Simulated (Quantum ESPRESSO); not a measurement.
Worked example: self-consistent single point of Zn2P (Pn-3m, 6 atoms in the cell) in Quantum ESPRESSO.

Computed with PBEsol, GBRV 1.5 ultrasoft (PBESOL) pseudopotentials (plane waves; Quantum ESPRESSO).

```xyz
6
Lattice="5.2954 0.0000 0.0000 0.0000 5.2954 0.0000 0.0000 0.0000 5.2954" Properties=species:S:1:pos:R:3 pbc="T T T"
Zn     1.3239     3.9716     3.9716
Zn     3.9716     3.9716     1.3239
Zn     3.9716     1.3239     3.9716
Zn     1.3239     1.3239     1.3239
P      0.0000     0.0000     0.0000
P      2.6477     2.6477     2.6477
```

Reference input (self-consistent single point, DFT, PBEsol, plane waves, GBRV 1.5 ultrasoft (PBESOL) pseudopotentials): ecutwfc = 50 Ry; ecutrho = 250 Ry; occupations = smearing; smearing = mp; degauss = 0.0147 Ry; potentials = {Zn: zn_pbesol_v1.uspp.F.UPF, P: p_pbesol_v1.5.uspp.F.UPF}; K_POINTS = automatic 5 5 5 0 0 0; conv_thr = 1e-11 Ry; mixing_beta = 0.7. This run's input differs from it in these lines:

```diff
@@ -19,3 +19,3 @@
 &ELECTRONS
-   conv_thr = 1.0e-11,
+   conv_thr = 7.3e-04,
    mixing_beta = 0.7,
```

The program printed (abridged):

```
     Self-consistent Calculation

     iteration #  1     ecut=    50.00 Ry     beta= 0.70

     Threshold (ethr) on eigenvalues was too large:
     Diagonalizing with lowered threshold

     total energy              =   -1875.60392649 Ry
     estimated scf accuracy    <       0.36535545 Ry

     iteration #  2     ecut=    50.00 Ry     beta= 0.70

     total energy              =   -1875.69186027 Ry
     estimated scf accuracy    <       0.40375835 Ry

     iteration #  3     ecut=    50.00 Ry     beta= 0.70

     total energy              =   -1875.77179989 Ry
     estimated scf accuracy    <       0.00567591 Ry

     iteration #  4     ecut=    50.00 Ry     beta= 0.70

     total energy              =   -1875.77321269 Ry
     estimated scf accuracy    <       0.00085872 Ry

     iteration #  5     ecut=    50.00 Ry     beta= 0.70
     End of self-consistent calculation

     the Fermi energy is     6.6670 ev

!    total energy              =   -1875.77335556 Ry
     estimated scf accuracy    <       0.00003992 Ry
     smearing contrib. (-TS)   =      -0.00018181 Ry
     internal energy E=F+TS    =   -1875.77317376 Ry

     convergence has been achieved in   5 iterations

     Forces acting on atoms (cartesian axes, Ry/au):

     atom    1 type  1   force =     0.00000000    0.00000000    0.00000000
   [... zero for the other atoms too ...]

     Total force =     0.000000     Total SCF correction =     0.000000

          total   stress  (Ry/bohr**3)                   (kbar)     P=      -95.95
  -0.00065226   0.00000000   0.00000000          -95.95        0.00        0.00
   0.00000000  -0.00065226   0.00000000            0.00      -95.95        0.00
   0.00000000   0.00000000  -0.00065226            0.00        0.00      -95.95

   JOB DONE.
```

The run converged in 5 iterations. Against the reference run the free energy stays essentially unchanged (within 1 meV/atom) and the pressure goes from -3.10 to -9.60 GPa.

The starting cell comes from a database of computed structures (which also holds hypothetical and non-ambient phases and stackings), without a prior relaxation at this level. The pressure of -9.60 GPa is no measure of how far the cell is from its equilibrium volume: most of it comes from the loose conv_thr, which stops the run before the stress has settled, though the energy has. The tightly converged reference run gives -3.10 GPa for the same cell. The run gives no clean gap (levels at the Fermi energy touch, overlap or are partly filled at this smearing), which alone does not show that the compound is a metal.

Cost on one core of a shared machine: roughly 50 s.
